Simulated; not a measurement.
# LiNbO2 under a change: pressure 3 GPa

Take LiNbO₂ (space group P6_3/mmc, No. 194; a = 2.8921 Å, c = 10.3926 Å) as the base.

Now apply this change: a hydrostatic pressure of 3 GPa.

All numbers come from PBEsol (PAW, without spin-orbit coupling). Settings: 13×13×4 k-points, 0.05 eV Fermi–Dirac smearing.

* **Volume per atom**: 9.24 Å³ (base 9.41 Å³)
* **Density**: 5.93 g/cm³ (base 5.82 g/cm³)
* **Lattice parameter a**: 2.880 Å (base 2.892 Å)
* **c/a ratio**: 3.574 (base 3.593)
* **Shortest interatomic distance**: 2.085 Å (base 2.105 Å)
* **Enthalpy H = E + PV relative to the base's energy**: +0.17 eV/atom
* **Band gap**: 1.68 eV (base 1.66 eV)
* **Gap character**: direct at Γ (base direct at Γ)
* **Mean gap deformation potential ΔEg/Δln V**: -0.8 eV
* **Hole mass**: 2.1 mₑ along c, 0.47 mₑ across (at Γ) (base 2.0 mₑ along c, 0.48 mₑ across (at Γ))
* **Valley order (the lowest conduction-band minima on the path, energy above the VBM, named in the base's zone)**: Γ 1.68 eV; K (1/3, 1/3, 0) 2.20 eV; M (1/2, 0, 0) 2.69 eV (base Γ 1.66 eV; K (1/3, 1/3, 0) 2.13 eV; M (1/2, 0, 0) 2.63 eV)

Final structure:

```
LiNbO2
1.0
    2.87952     0.00000     0.00000
   -1.43976     2.49374     0.00000
    0.00000     0.00000    10.29073
Li Nb O
2 2 4
Direct
  0.00000   0.00000   0.00000
  0.00000   0.00000   0.50000
  0.33333   0.66667   0.75000
  0.66667   0.33333   0.25000
  0.33333   0.66667   0.12221
  0.66667   0.33333   0.87779
  0.66667   0.33333   0.62221
  0.33333   0.66667   0.37779
```

Load acts through the strain it causes; cell and atoms are relaxed under it. Effective masses come from finite differences of ±0.01 Å⁻¹. No phonon test of stability was made.
